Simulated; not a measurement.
## A self-consistent single point of a sheet of SnS2 (3 atoms in the cell) with the unnamed code

Computed with PBE, harder PAW files (source: dft) (plane waves; the unnamed code).

Input:

Unnamed-code input:
```yaml
# SnS2
crystal:
  lattice:
    - [3.61142300, 0.00000000, 0.00000000]
    - [-1.80571200, 3.12758400, 0.00000000]
    - [0.00000000, 0.00000000, 16.93629900]
  atoms:
    - { symbol: Sn, position: [-0.00395900, -0.00253700, 0.49712900] }
    - { symbol: S, position: [0.34123300, 0.68403000, 0.58536800] }
    - { symbol: S, position: [0.66272600, 0.31850700, 0.41750400] }
basis:
  ecutwfc: 640.0
kpoints:
  mp_grid:
    grid: [6, 6, 1]
hamiltonian:
  xc: pbe
  pseudopotentials:
    kind: paw
    source: dft
scf:
  occupations:
    method: cold
    width: 0.2
output:
  forces: true
  eigenvalues: true
  stress: true
```

Log, with long lists cut:

```
WARN dft: RAYON_NUM_THREADS=1 ignored (pool sized by the plan → 1); use --threads N
Pseudopotentials: kind: paw
Pseudopotential: Sn, paw, valence charge 22
Pseudopotential: S, paw, valence charge 6
Crystal: 3 atoms, lattice volume = 191.296 Å³
Basis set: ecut = 640 eV, 7011 PW (Γ), exchange–correlation on 72×72×320 points (8 copies of the dense FFT grid, shifted against one another)
Bands: 21, of which v1, the nominal top of the filled ones, is band 17 counted from 1 (16 counted from 0)
Symmetry: 1 space group operations
Space group: P1 (ITA 1), of the structure as read, at distance tolerance 5.8e-5 Å
k-points: 20 of 36 (time reversal used)
Initial density: superposition of atomic densities (neutral atoms: chi_scale 0, normalization atom)
Initial wavefunctions: pseudopotential atomic-orbital guess
Eigensolver: davidson
Functional: x = pbe(κ = 0.804, μ = 0.2195149727645171), c = pbe(β = 0.06672455060314922)
SCF iter   1: F=—  HF=-11530.833880 eV  |F-HF|=—  |Δ(HF+E_count)|=         —  Δρ=2.61e-2  dr2=2.01e0  ethr=3.10e-3  ⟨swp⟩=8.8  Hψ=2619  notcnv=0
all-band conjugate gradients solve this SCF's bands
preconditioner: auto → Resta (q_TF=auto, 2.046 Å⁻¹)
SCF iter   2: F=—  HF=-11530.284449 eV  |F-HF|=—  |Δ(HF+E_count)|=   5.49e-1  S|Δr|=   2.54e-6  Δρ=1.08e-2  dr2=2.71e-1  ethr=3.10e-3  ⟨swp⟩=3.0  Hψ=891  notcnv=0
SCF iter   3: F=—  HF=-11530.268114 eV  |F-HF|=—  |Δ(HF+E_count)|=   1.63e-2  S|Δr|=   2.55e-6  Δρ=5.94e-3  dr2=1.76e-1  ethr=7.98e-4  ⟨swp⟩=3.0  Hψ=642  notcnv=0
SCF iter   4: F=—  HF=-11530.248484 eV  |F-HF|=—  |Δ(HF+E_count)|=   1.96e-2  S|Δr|=   1.18e-6  Δρ=3.18e-3  dr2=3.18e-2  ethr=5.19e-4  ⟨swp⟩=2.4  Hψ=615  notcnv=0
SCF iter   5: F=—  HF=-11530.245592 eV  |F-HF|=—  |Δ(HF+E_count)|=   2.89e-3  S|Δr|=   7.87e-7  Δρ=1.17e-3  dr2=1.62e-3  ethr=9.34e-5  ⟨swp⟩=1.9  Hψ=477  notcnv=0
SCF iter   6: F=—  HF=-11530.245937 eV  |F-HF|=—  |Δ(HF+E_count)|=   3.45e-4  S|Δr|=   4.20e-8  Δρ=2.16e-4  dr2=7.68e-5  ethr=4.76e-6  ⟨swp⟩=2.0  Hψ=570  notcnv=0
SCF iter   7: F=—  HF=-11530.246119 eV  |F-HF|=—  |Δ(HF+E_count)|=   1.82e-4  S|Δr|=   2.01e-8  Δρ=5.74e-5  dr2=3.72e-6  ethr=2.26e-7  ⟨swp⟩=2.0  Hψ=574  notcnv=0
SCF iter   8: F=—  HF=-11530.246124 eV  |F-HF|=—  |Δ(HF+E_count)|=   4.67e-6  S|Δr|=   2.90e-9  Δρ=1.40e-5  dr2=2.93e-7  ethr=1.09e-8  ⟨swp⟩=2.5  Hψ=712  notcnv=0
SCF iter   9: F=-11530.246124 eV  HF=-11530.246124 eV  |F-HF|=4.51e-9  |Δ(HF+E_count)|=   2.73e-7  S|Δr|=  2.79e-10  Δρ=1.85e-6  dr2=5.04e-9  ethr=2.94e-10  ⟨swp⟩=10.1  Hψ=2325  notcnv=0
SCF 1 converged in 9 iterations: F = -11530.246124 eV  dr2 = 5.04e-9
SCF converged after 9 iterations
Stability not checked (fill_not_monotonic)
Free energy (F): -11530.246124 eV
F+E_penalty+E_count: -11530.246124 eV  (lagrangian_ev)
Harris-Foulkes:  -11530.246124 eV  (|F-HF|=4.51e-9)
Internal energy: -11530.246124 eV  (E = F + TS)
E sigma→0 (E₀):  -11530.246124 eV
Fermi energy:    -0.754674 eV
Step filling:    the computed levels leave a gap of 1.5910 eV = 8.0 smearing widths
--- Per-component energies (eV) ---
  E_band       = -1111.546359
  E_kinetic    = 1025.152073
  E_local      = -22108.293690  (includes V_loc(G=0)·N_el)
  E_nonlocal   = 368.918923
  E_hartree    = 10350.719415
  E_xc         = -375.319501
  E_vxc        = -456.716269  (∫ρ·V_xc dr)
  E_paw        = -5590.503954  (= ΣΔE_a)
  E_vpaw       = -642.047626  (= ΣTr[D̂ρ^β])
  E_aug_tail   = -0.000002  (compensation charges beyond the density's cutoff)
  E_ewald      = 4799.080613
  E_smearing   = 0.000000  (= −TS)
  E_closure    = 0.000000  (closes the sum)
  E_count      = 0.000000  (occupations off the electron count; not in F)
  Σ components = -11530.246124   (vs F -11530.246124, Δ=0.00e0)
--- Forces (eV/Å), atoms counted from 1 ---
  atom   1  Sn     0.16435327    -0.01919680     1.53090722
  atom   2  S     -0.02034857    -0.27065729     0.31925658
  atom   3  S     -0.14400455     0.28985522    -1.85014978
  max |Σ_I F_I| component: 1.40e-5 eV/Å
--- Stress (GPa, compression-positive) ---
        2.909972      -0.054399       0.137179
       -0.054399       2.643802      -0.666153
        0.137179      -0.666153       2.488807
  P = ⅓ Tr σ = 2.6809 GPa (26.809 kbar)
  The stress holds the Pulay correction. Without it, at fixed plane waves, as pw.x and ABINIT print it: P = 2.6802 GPa
--- Band table (eV; the first three rows and the last of 20) ---
  k-point 0: bands = ["-130.4961", "-86.2983", "-86.2820", "-86.2782", "-22.6453", "-22.6394", "-22.5865", "-22.5539", "-22.5532", "-15.7639", "-13.5940", "-6.6029", "-2.7378", "-2.6379", "-2.4984", "-1.8049", "-1.7027", "0.8942", "2.1200", "3.5314", "3.8713"]…
  k-point 1: bands = ["-130.4961", "-86.2985", "-86.2820", "-86.2782", "-22.6618", "-22.6290", "-22.5724", "-22.5640", "-22.5504", "-15.4390", "-13.3688", "-6.7186", "-4.1670", "-3.3117", "-2.8153", "-2.4775", "-1.7850", "1.3586", "2.9928", "3.9017", "4.5058"]…
  k-point 2: bands = ["-130.4961", "-86.2988", "-86.2821", "-86.2783", "-22.7112", "-22.6108", "-22.5863", "-22.5372", "-22.5299", "-14.5517", "-12.9525", "-7.7629", "-5.7572", "-4.1154", "-3.7844", "-2.3206", "-1.9489", "0.3944", "3.2064", "4.4756", "5.1653"]…
  k-point 19: bands = ["-130.4961", "-86.2986", "-86.2820", "-86.2788", "-22.7466", "-22.6016", "-22.5979", "-22.5182", "-22.5094", "-13.7939", "-12.7864", "-8.9056", "-6.3416", "-4.3585", "-3.9438", "-2.2393", "-1.9956", "-0.0023", "3.0322", [...]
```

The run converged in 9 iterations.

The starting cell was generated: these elements placed on a structure prototype, without a prior relaxation; it need not be a known phase or ordering of this composition. Its atoms were displaced at random. Forces in this geometry exceed 1 eV/Å.
